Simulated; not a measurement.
# The (001) surface of orthorhombic GeSe in its 1x1 cell (cut with top plane Ge, bottom plane Ge), relaxed from an ideal cut (the real face may reconstruct), outermost plane spacing 1.21 Å in the ideal cut, with 2 Ge a cell over the bulk's ratio (in the relaxation 1 Ge–Ge, 6 Ge–Se bonds formed; 4 Ge–Se bonds broke)

Method: PBE with D3(BJ) dispersion (plane waves to 420 eV, PAW).

Model: 22-atom slab, Ge12Se10, 12.3 Å thick at the start, 7x3x1 mesh, Fermi-Dirac 0.025 eV, dipole correction, all atoms relaxed; held to the start's symmetry, so lower structures may exist; no spin (no spin-polarised run to compare, though such a face may carry moments), no spin-orbit, no U. The slab shows no gap on its mesh.

| Quantity | Result |
|---|---|
| work function of the top face | 3.63 eV |
| ionisation potential (bulk valence edge below the top vacuum level) | 3.59 eV |
| energy released by relaxation | 1.84 eV |
| cost | about 40 core-minutes (a rough figure) |
